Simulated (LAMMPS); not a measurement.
MD from the melt across the composition of ZnSe (zinc blende) with a share x of Se sites S; each row has its own temperature.

Level of theory: classical MD, pair style sw, file CdTeZnSeHgS0.sw (LAMMPS).

```csv
x,volume,state,enthalpy,self-diffusion coefficient of S (not corrected for cell size),T (K)
0.25,25.71 ± 0.02 Å³/atom,liquid,-1.624 ± 0.001 eV/atom,(6.9 ± 0.4) × 10^-5 cm²/s,2130
0.5,24.582 ± 0.009 Å³/atom,liquid,-1.7112 ± 0.0009 eV/atom,(7.6 ± 0.2) × 10^-5 cm²/s,2180
0.75,23.710 ± 0.005 Å³/atom,liquid,-1.7996 ± 0.0010 eV/atom,(8.3 ± 0.3) × 10^-5 cm²/s,2240
```

Caution: a run this short can hold a crystal over, or a liquid under, the potential's own melting point, which these runs don't give.

Caution: real solid solutions of ZnSe and ZnS generally melt over a range of temperatures, and evaporate when open.

States go by the mean squared displacement: a species diffuses where it passes 1.5 Å², still rises and gives D over 1e-6 cm²/s; a crystal has left its structure where atoms lie 0.35 Å off their sites on average or a cubic box changes its shape by 3 %, or the axial ratios of another lie 8 % off the starting cell's, which the potential's own relaxation can also do.

Errors of D are the spread over four groups of atoms in one short run; a floor of about 5 %, a picked value, is safer.

Errors shown are sampling errors alone.
